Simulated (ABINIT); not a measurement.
ABINIT 10.0.3, DFT, PBE, plane waves, JTH v2.0 PBE PAW: wurtzite ZnO (Zn4O4), 8 atoms. Basis and mesh were picked for this test and aren't claimed converged.

```json
{
 "cell": "6.50, 3.25, 5.21 Å; 90, 90, 120°",
 "task": "scf",
 "ecut": "22 Ha",
 "pawecutdg": "44 Ha",
 "nband": "40",
 "k mesh (ngkpt)": "6×6×6",
 "shiftk": "0×0×0",
 "nstep": "100",
 "tolvrs": "1e-09",
 "occopt": "7",
 "tsmear": "0.002 Ha",
 "diemac": "12",
 "prtwf": "0",
 "prtden": "0",
 "paral_kgb": "1",
 "ranks over k-points and spins (np_spkpt)": "32",
 "ranks over bands (npband)": "1",
 "ranks over FFT planes (npfft)": "1",
 "bands a rank in one block (bandpp)": "40",
 "wfoptalg": "114",
 "nline": "4 (default)",
 "iscf": "17 (default)",
 "npulayit": "7 (default)",
 "diemix": "0.7 (default)",
 "dielng": "1.07748 (default)",
 "kptopt": "1 (default)",
 "k-points after symmetry": "64",
 "bands": "40",
 "symmetry_operations": "8"
}
```

Machine: one whole node, Intel Xeon 6 (Granite Rapids), 96 cores on 1 socket, 2 hardware threads a core, 3 L3 cache groups, 3 NUMA nodes.

Wall times, medians of two to five repeats, each run alone on the node (launch to exit). Unless noted, each process is bound to its own block of adjacent cores. The times hold for this build (conda-forge: MPICH, OpenBLAS, FFTW3, no OpenMP, no ScaLAPACK). Scratch files lie in a memory file system.

Started as
```bash
OMP_NUM_THREADS=1 mpirun -np 32 abinit run.abi
```
(32 ranks, np_spkpt = 32) it takes 16 s and 11 SCF iterations.

Problem. How long does it take after this change: 4 ranks × 8 threads, np_spkpt = 4?

Solution. About 72 s (2 runs within 1 %): 4.6× as long. The largest move is in solving the bands at each k-point (vtowfk): 11 s to 65 s. What the program resolved moves too: np_spkpt from 32 to 4. Change in the result: energy under 0.001 meV/atom, forces (largest component) under 0.001 meV/Å, pressure equal as printed.
